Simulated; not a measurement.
An unnamed-code run: LiCl with a change (uniaxial strain ε_zz = −0.50 %); PBE in the unnamed code (plane waves to 420 eV, PAW, no spin-orbit coupling).

Input:

Unnamed-code input:
```yaml
crystal:
  lattice:
    - [0, 2.575186215, 2.5623102839]
    - [2.575186215, 0, 2.5623102839]
    - [2.575186215, 2.575186215, 0]
  atoms:
    - { symbol: Li, position: [0, 0, 0] }
    - { symbol: Cl, position: [0.5, 0.5, 0.5] }
basis: { ecutwfc: 420, ecutrho_ratio: 4, xc_grid: 2, fft_grid_basis: typed }
kpoints: { mp_grid: { grid: [11, 11, 11] } }
hamiltonian:
  xc: pbe
  dispersion: none
  pseudopotentials: { kind: paw }
scf: { occupations: { method: fermi_dirac, width: 0.05 }, convergence: { dr2_threshold: 0.0000000002 } }
relax: { f_tol: 0.005, max_steps: 50 }
output: { forces: true, stress: true }
checkpoint: { write: state.ck, write_every: 1000 }
```

Output:

```
Relaxation: its limit of steps is 50 (relax.max_steps)
WARN dft: RAYON_NUM_THREADS=1 ignored (pool sized by the plan → 1); use --threads N
Pseudopotentials: kind: paw
Pseudopotential: Li, paw, valence charge 3
Pseudopotential: Cl, paw, valence charge 7
Functional definition: PBE
Crystal: 2 atoms, lattice volume = 33.984 Å³
Basis set: ecut = 420 eV, 645 PW (Γ), exchange–correlation on 50×50×50 points (8 copies of the dense FFT grid, shifted against one another)
Bands: 9, of which v1, the nominal top of the filled ones, is band 5 counted from 1 (4 counted from 0)
Symmetry: 16 space group operations
Space group: I4/mmm (ITA 139), of the structure as read, at distance tolerance 3.2e-5 Å
k-points: 126 of 1331
Initial density: superposition of atomic densities (neutral atoms: chi_scale 0, normalization atom), corrected by the library's trained network
Initial wavefunctions: pseudopotential atomic-orbital guess
Eigensolver: davidson
Functional: x = pbe(κ = 0.804, μ = 0.2195149727645171), c = pbe(β = 0.06672455060314922)
SCF iter   1: F=—  HF=-1287.833872 eV  |F-HF|=—  |Δ(HF+E_count)|=         —  Δρ=2.10e-4  dr2=1.30e-5  ethr=1.77e-3  ⟨swp⟩=6.7  Hψ=8226  notcnv=0
all-band conjugate gradients solve this SCF's bands
preconditioner: auto → none
SCF iter   2: F=—  HF=-1287.833777 eV  |F-HF|=—  |Δ(HF+E_count)|=   9.52e-5  Δρ=1.61e-4  dr2=1.22e-5  ethr=1.30e-7  ⟨swp⟩=2.6  Hψ=2902  notcnv=0
SCF iter   3: F=—  HF=-1287.833761 eV  |F-HF|=—  |Δ(HF+E_count)|=   1.58e-5  Δρ=6.20e-5  dr2=7.94e-7  ethr=1.22e-7  ⟨swp⟩=2.0  Hψ=1603  notcnv=0
SCF iter   4: F=—  HF=-1287.833759 eV  |F-HF|=—  |Δ(HF+E_count)|=   2.63e-6  Δρ=2.64e-5  dr2=2.53e-7  ethr=7.94e-9  ⟨swp⟩=2.4  Hψ=1571  notcnv=0
SCF iter   5: F=—  HF=-1287.833759 eV  |F-HF|=—  |Δ(HF+E_count)|=   9.08e-8  Δρ=9.39e-6  dr2=4.08e-8  ethr=2.53e-9  ⟨swp⟩=2.0  Hψ=1470  notcnv=0
SCF iter   6: F=—  HF=-1287.833759 eV  |F-HF|=—  |Δ(HF+E_count)|=   1.42e-8  Δρ=1.78e-6  dr2=1.60e-9  ethr=4.08e-10  ⟨swp⟩=2.4  Hψ=1643  notcnv=0
SCF iter   7: F=-1287.833759 eV  HF=-1287.833759 eV  |F-HF|=8.87e-11  |Δ(HF+E_count)|=  5.22e-10  Δρ=4.93e-7  dr2=1.25e-10  ethr=2.00e-12  ⟨swp⟩=2.3  Hψ=3946  notcnv=0
SCF 1 converged in 7 iterations: F = -1287.833759 eV  dr2 = 1.25e-10
relax step   1: F+E_penalty+E_count = -1287.83375856 eV  Δ(F+E_penalty+E_count) = +0.000e0 eV  max|allowed force component| = 1.676e-30 eV/Å  Δτ_max = 0.0000 Å  (7 SCF iters, accepted)
the relaxation is at rest under the 16 symmetry operations that the run kept from its start: a minimum is not shown …
SCF converged after 7 iterations
Free energy (F): -1287.833759 eV
Harris-Foulkes:  -1287.833759 eV  (|F-HF|=8.87e-11)
Internal energy: -1287.833759 eV  (E = F + TS)
E sigma→0 (E₀):  -1287.833759 eV
Fermi energy:    4.886076 eV
--- Per-component energies (eV) ---
  E_band       = -103.764194
  E_kinetic    = 183.674740
  E_local      = -326.442254  (includes V_loc(G=0)·N_el)
  E_nonlocal   = -4.746789
  E_hartree    = 95.191001
  E_xc         = -118.641407
  E_vxc        = -136.888512  (∫ρ·V_xc dr)
  E_paw        = -680.423749  (= ΣΔE_a)
  E_vpaw       = -9.743319  (= ΣTr[D̂ρ^β])
  E_aug_tail   = 0.000086  (compensation charges beyond the density's cutoff)
  E_ewald      = -436.445385
  E_smearing   = -0.000000  (= −TS)
  E_closure    = 0.000000  (closes the sum)
  Σ components = -1287.833759   (vs F -1287.833759, Δ=0.00e0)
  [band-id]    e_kinetic+e_local+e_nonlocal+2·e_hartree+e_vxc+e_vpaw+e_augmentation_tail = -103.764047   (vs E_band -103.764194, Δ=1.47e-4)
--- Forces (eV/Å), atoms counted from 1 ---
  atom   1  Li    -0.00000000     0.00000000     0.00000000
  atom   2  Cl     0.00000000     0.00000000     0.00000000
  max |Σ_I F_I| component: 2.96e-30 eV/Å
--- Stress (GPa, compression-positive) ---
        0.111444       0.000000       0.000000
        0.000000       0.111444      -0.000000
        0.000000      -0.000000       0.267196
  P = ⅓ Tr σ = 0.1634 GPa (1.634 kbar)
  The stress holds the Pulay correction. Without it, at fixed plane waves, as pw.x and ABINIT print it: P = 0.1606 GPa
  The stress includes an estimate of the error left by incomplete SCF convergence (largest component -0.0005 GPa).
--- Band table ---
  band table: none
--- Relaxed structure (1 steps of the walk, 1 accepted, 0 SCFs on fresh bases) ---
  F+E_penalty+E_count = -1287.83375856 eV   max|allowed force component| = 1.676e-30 eV/Å
  atoms:
    - { symbol: Li, position: [0.0, 0.0, 0.0] }
    - { symbol: Cl, position: [0.5, 0.5, 0.5] }
```

Stability against distortions was not tested. The cell was made from LiCl in the rock salt structure (space group Fm-3m, No. 225) by this change: uniaxial strain ε_zz = −0.50 %.
